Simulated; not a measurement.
Base system: FeHO2 (space group Pmn2_1, No. 31; a = 2.774 Å, b = 4.205 Å, c = 4.686 Å; ferromagnetic and low-spin, with 0.83 μB on each Fe; a cell from a computed database, its experimental status unchecked).

Calculations: PBEsol/PAW, no spin-orbit coupling.

Base values:

| Property | Result |
|---|---|
| Band gap | zero |
| Density | 5.40 g/cm³ |
| Gap character | absent |

The change: full substitution Fe → B; the structure is relaxed again.

Tabulated Pauling electronegativity and covalent radius: Fe 1.83, 1.32 Å; B 2.04, 0.84 Å.

**Question.** Estimate the effect on the band gap, density and gap character.

**Answer.** The band gap goes from zero to 5.45 eV; the density drops by 2.58 g/cm³ to 2.82 g/cm³; the gap character goes from absent to indirect, Y → Γ.

Stability against distortions was not tested. As relaxed here, BHO2 is a hypothetical phase, not in the database extracts checked. No Hubbard U is applied and the magnetic state is the run's own (FeHO2 ferromagnetic); other magnetic orders were not tried. The run started from high-spin moments of 4 μB on Fe and collapsed to low spin as the cell shrank. Real FeOOH of this structure is a high-spin antiferromagnetic insulator at ambient pressure, and less dense, so the zero gap and the high density of the base belong to the low-spin state, and both changes would differ from the high-spin one. BHO2 changed shape or symmetry markedly on relaxing and may have left the parent's structure type.
